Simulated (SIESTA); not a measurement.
Band structure of a (101) slab of TaN (cut from a parent of space group no. 225; 24 atoms in the cell).

```
CELL_PARAMETERS angstrom
      4.51464     0.00000     0.00000
      0.00000     6.38467     0.00000
      0.00000     0.00000    21.81830
ATOMIC_POSITIONS crystal
  Ta 0.00000 0.87500 0.32083
  Ta 0.50000 0.12500 0.39250
  Ta 0.00000 0.37500 0.32083
  Ta 0.50000 0.62500 0.39250
  Ta 0.00000 0.37500 0.46416
  Ta 0.50000 0.62500 0.53583
  Ta 0.00000 0.87500 0.46416
  Ta 0.50000 0.12500 0.53583
  Ta 0.00000 0.87500 0.60750
  Ta 0.50000 0.12500 0.67917
  Ta 0.00000 0.37500 0.60750
  Ta 0.50000 0.62500 0.67917
  N  0.00000 0.62500 0.39250
  N  0.50000 0.37500 0.32083
  N  0.00000 0.12500 0.39250
  N  0.50000 0.87500 0.32083
  N  0.00000 0.12500 0.53583
  N  0.50000 0.87500 0.46416
  N  0.00000 0.62500 0.53583
  N  0.50000 0.37500 0.46416
  N  0.00000 0.62500 0.67917
  N  0.50000 0.37500 0.60750
  N  0.00000 0.12500 0.67917
  N  0.50000 0.87500 0.60750
```

Level of theory: GGA PBE, numerical atomic orbitals DZP, PseudoDojo PBE standard norm-conserving potentials (rewritten from UPF to PSML) run with SIESTA.

Settings: XC.functional = GGA; XC.authors = PBE; potentials = PseudoDojo PBE standard; PAO.BasisSize = DZP; PAO.EnergyShift = 0.01 Ry; MeshCutoff = 300 Ry; kgrid.MonkhorstPack = 5 4 1; OccupationFunction = FD; ElectronicTemperature = 100 meV; MaxSCFIterations = 150; SCF.Mixer.Method = Pulay; SCF.Mixer.Weight = 0.1; SCF.Mixer.History = 6; SCF.DM.Tolerance = 1.0E-04.

The starting cell comes from a database of computed structures (which also holds hypothetical and non-ambient phases and stackings), without a prior relaxation at this level. The slab is cut from that crystal, and its faces are unrelaxed. Its lattice was rescaled in the plane by a random factor within 2.5 % of one. Spin-orbit coupling is off. Spin polarisation is off. Values carry the incompleteness of an atom-centred basis.

Levels in eV from the Fermi level, bands 105 to 110:
```json
[
 {"point": "Γ", "105": "-0.85", "106": "-0.69", "107": "-0.45", "108": "-0.37", "109": "-0.22", "110": "-0.22"},
 {"point": "X", "105": "0.24", "106": "0.24", "107": "0.38", "108": "0.38", "109": "1.16", "110": "1.16"},
 {"point": "S", "105": "0.51", "106": "0.51", "107": "0.51", "108": "0.51", "109": "0.55", "110": "0.55"},
 {"point": "Y", "105": "-1.00", "106": "-1.00", "107": "-0.85", "108": "-0.85", "109": "-0.19", "110": "-0.19"}
]
```

Bands cross the Fermi level along this path, so the cell is metallic at this level.

Higher empty bands are left out: an atom-centred basis made for the valence describes them poorly.
